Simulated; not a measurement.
# Amorphous Hf18O39B2

The cell was made by melting and quenching with the CHGNet potential and then relaxed with DFT. O atoms were pushed apart under 1.9 Å during the dynamics, to hinder bonds among them. The hot cell started wider than the set density and was brought back towards it in steps. It is the lowest in DFT energy of 2 quenches. It is a model cell: composition and starting density were chosen by hand, and all elements were melted together. No dispersion term was used.

Methods: PBE, scalar-relativistic without spin-orbit coupling; r2SCAN, scalar-relativistic without spin-orbit coupling; HSE06, scalar-relativistic without spin-orbit coupling. Geometry, pressure, stress and energy are those of the PBE run. Its sampling: a 2×2×2 Γ-centred mesh; Fermi-Dirac width 0.02 eV; no spin polarisation. Other functionals are single points at the zone centre (r2SCAN at 500 eV; exact exchange cut at the cell's faces), free to take moments where seeds were set. At PBE the levels at the filled edge of the gap are localised (band-tail or defect states).

| Item | Result |
|---|---|
| Number of atoms in the cell | 59 |
| Density (held, not predicted) | 8.42 g/cm³ |
| Volume per atom | 12.89 Å³ |
| Pressure on a 2×2×2 Γ-centred mesh | 7.24 GPa |
| Largest force and stress component on that mesh (the relaxation ran on the zone centre alone) | 0.09 eV/Å and 9.2 GPa |
| Energy relative to HfO2 (P2_1/c) + B2O3 (P3_121) (lowest mix at this level among the phases computed, not always the ambient ones) | 0.211 eV/atom |
| Level gap on a 2×2×2 Γ-centred mesh (PBE) | 4.27 eV |
| Level gap at the zone centre (PBE) | 4.31 eV |
| Level gap at the zone centre (r2SCAN) | 4.80 eV |
| Level gap at the zone centre (HSE06) | 5.89 eV |

Bonds are counted up to Hf-Hf 3.34 Å, Hf-O 2.46 Å, Hf-B 2.60 Å, O-O 1.58 Å, O-B 1.80 Å, B-B 1.97 Å. Two cations that share two anions don't count as bonded, nor two that share one unless they lie closer than Hf-Hf 3.25 Å, Hf-B 2.53 Å, B-B 1.80 Å.

```json
{
 "Mean coordination of Hf by anions": "5.94 (1 with 4, 3 with 5, 10 with 6, 4 with 7)",
 "Mean coordination of O": "2.90 (6 with 2, 31 with 3, 2 with 4)",
 "Mean coordination of B by anions": "3.00 (2 with 3)",
 "Mean Hf-O bond": "2.094 Å (spread 0.088 Å, 107 counted)",
 "Mean O-B bond": "1.376 Å (spread 0.029 Å, 6 counted)"
}
```

Its density started from a set value of 8.42 g/cm³. The quench (nominally 450 K/ps over its main leg) was far faster than any real one, so the model tends to hold more defects than a real film. Values belong to this one cell and scatter from quench to quench. The volume was held where the preparation left it, at a PBE pressure of 7.2 GPa. Stress components on the final sampling reach 9.2 GPa.
